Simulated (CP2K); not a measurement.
Worked example: self-consistent single point of Be (P6_3/mmc, 2 atoms in the cell) in CP2K.

Method of the run: LDA (Pade form), GPW, DZVP-MOLOPT-SR-GTH basis, GTH-PADE potentials (GTH_POTENTIALS) in CP2K.

```
Be
1.0
    2.29000     0.00000     0.00000
   -1.14500     1.98320     0.00000
    0.00000     0.00000     3.58000
Be
2
Direct
  0.33333   0.66667   0.25000
  0.66667   0.33333   0.75000
```

Reference input (self-consistent single point, DFT PBE, GPW, DZVP-MOLOPT-SR-GTH basis, GTH-PBE potentials (GTH_POTENTIALS)): CUTOFF = 600 Ry; REL_CUTOFF = 60 Ry; SMEAR/METHOD = FERMI_DIRAC; ELECTRONIC_TEMPERATURE = 1160.45 K; KPOINTS/SCHEME = MONKHORST-PACK 16 16 9; GAMMA_CENTERED = T; XC_FUNCTIONAL = PBE; Be/BASIS_SET = DZVP-MOLOPT-SR-GTH-q4; Be/POTENTIAL = GTH-PBE-q4; METHOD = GPW; EPS_DEFAULT = 1e-11; NGRIDS = 5. This run's input differs from it in these lines:

```diff
@@ -43,3 +43,3 @@
     &XC
-      &XC_FUNCTIONAL PBE
+      &XC_FUNCTIONAL PADE
       &END XC_FUNCTIONAL
@@ -75,3 +75,3 @@
       BASIS_SET DZVP-MOLOPT-SR-GTH-q4
-      POTENTIAL GTH-PBE-q4
+      POTENTIAL GTH-PADE-q4
     &END KIND
```

Log, with long lists cut:

```
 SCF WAVEFUNCTION OPTIMIZATION

  Step     Update method      Time    Convergence         Total energy    Change
     1 NoMix/Diag. 0.20E+00      -     1.14241080       -29.6436058571 -2.96E+01
     2 Broy./Diag. 0.20E+00      -     0.00290870       -29.0164709622  6.27E-01
     3 Broy./Diag. 0.20E+00      -     0.01220997       -29.0175403858 -1.07E-03
     4 Broy./Diag. 0.20E+00      -     0.00019326       -29.0178524732 -3.12E-04
     5 Broy./Diag. 0.20E+00      -     0.00055384       -29.0202243314 -2.37E-03
     6 Broy./Diag. 0.20E+00      -     0.00000056       -29.0203387927 -1.14E-04
     7 Broy./Diag. 0.20E+00      -     0.00000720       -29.0203080097  3.08E-05
     8 Broy./Diag. 0.20E+00      -     0.00000005       -29.0203064329  1.58E-06
  *** SCF run converged in     8 steps ***

  Overlap energy of the core charge distribution:               0.00000000000000
  Self energy of the core charge distribution:                -27.77548719004339
  Core Hamiltonian energy:                                      0.98897525073943
  Hartree energy:                                               3.15308282068751
  Exchange-correlation energy:                                 -5.38678161515349
  Electronic entropic energy:                                  -0.00009569910832
  Fermi energy:                                                 0.26632618398938

  Total energy:                                               -29.02030643287418
  Total energy (extrapolated to T->0):                        -29.02025858332002

   [... lines left out ...]

 STRESS| Analytical stress tensor [bar]
 STRESS|                        x                   y                   z
 STRESS|      x       -8.36589953506E+04  -3.40109706728E-02   1.29667453031E-09
 STRESS|      y       -3.40109706728E-02  -8.36587574408E+04   1.04451853129E-09
 STRESS|      z        1.29667453031E-09   1.04451853129E-09  -7.73435862938E+04
 STRESS| 1/3 Trace                                            -8.15537796951E+04
```

The run converged in 8 iterations. Against the reference run the pressure goes from -3.27 to -8.16 GPa.

The starting cell has typed, rounded lattice constants, without a prior relaxation at this level. Values carry the incompleteness of an atom-centred basis. With a pressure of about -8 GPa the cell is away from its equilibrium volume at this level.

Cost on one core of a shared machine: roughly 70 s.
